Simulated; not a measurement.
Consider ZrS$_{2}$ in the CdI2 type structure (space group P-3m1, No. 164; a = 3.5781 Å, c = 5.5398 Å; layered, stacked along the Cartesian z axis). Axes: x lies along a and z along c of the hexagonal cell.

Modification: uniaxial strain ε_xx = −0.33 %, all other strain components held at zero; the atoms relax in the strained cell.

Levels (PAW): PBEsol-D3(BJ) (420 eV, no spin-orbit coupling); HSE06+SOC (420 eV, spin-orbit coupling included).

The geometry is relaxed with PBEsol-D3(BJ).

| Item | Value |
|---|---|
| PBEsol-D3(BJ) band gap | 0.27 eV |
| PBEsol-D3(BJ) valence-band top at Γ | 0.00, -0.34, -0.36 eV |

Task: What does HSE06+SOC give at this geometry for the band gap and valence-band top at Γ?

Result: The band gap goes up by 0.78 eV, from 0.27 eV to 1.05 eV; the valence-band top at Γ (three highest Kramers pairs, from the VBM) goes from 0.00, -0.34, -0.36 eV to 0.00, -0.35, -0.47 eV.

Single points use the geometry relaxed with PBEsol-D3(BJ). The hybrid gap comes from the SCF mesh plus the semilocal run's edge points and a few special points and is an upper bound. The spin-orbit shifts are approximate. Stability against distortions was not tested. A zero or small gap of ZrS2 can be the functional's error rather than a property of the material.
